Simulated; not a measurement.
Model: beta-cristobalite SiO2(100) with geminal silanols, 2x2 cell, lowest Si atoms H-capped and held; cell 10.3 x 10.3 Å; in-plane lattice constant set by hand; about 5 Å thick over the host's atoms, 20 atoms held. The numbers are results of PBE-D3(BJ) (plane waves to 420 eV, PAW), not measurements. k mesh 1 x 1 x 1. The slab states were run without spin polarisation. No Hubbard U. Results hold for this slab, coverage and mesh. Energies are static: no zero-point or thermal part. Each state was relaxed from one prepared geometry.

One NbCl5 a cell is brought to beta-cristobalite SiO2(100) with geminal silanols. Relaxed result near the molecule:

```
atom    x (Å)  y (Å)   z (Å)
------  -----  -----  ------
H(37)   1.429  9.615   7.249
O(40)   1.688  5.100   6.446
H(41)   1.590  4.660   7.315
H(47)   6.504  9.656   7.281
O(48)   6.805  5.106   6.456
H(49)   6.687  4.629   7.306
O(50)   4.213  5.686   6.899
H(51)   3.259  5.501   6.599
Nb(a0)  4.267  6.201   9.124
Cl(a1)  2.596  4.556   9.346
Cl(a2)  6.004  7.647   8.481
Cl(a3)  4.317  6.753  11.323
Cl(a4)  5.843  4.441   9.311
Cl(a5)  2.659  7.778   8.509
```

What is the adsorption energy against the free NbCl5 and the slab before, and how much of it is dispersion?

-1.11 eV (negative: bound); the D3 term gives -0.61 eV of it. Bonds to the surface: O(50)-Nb(a0) 2.28 Å.

Here NbCl5 is the monomer. The cristobalite slab is an idealised model of a hydroxylated silica surface, not a relaxed bulk phase.
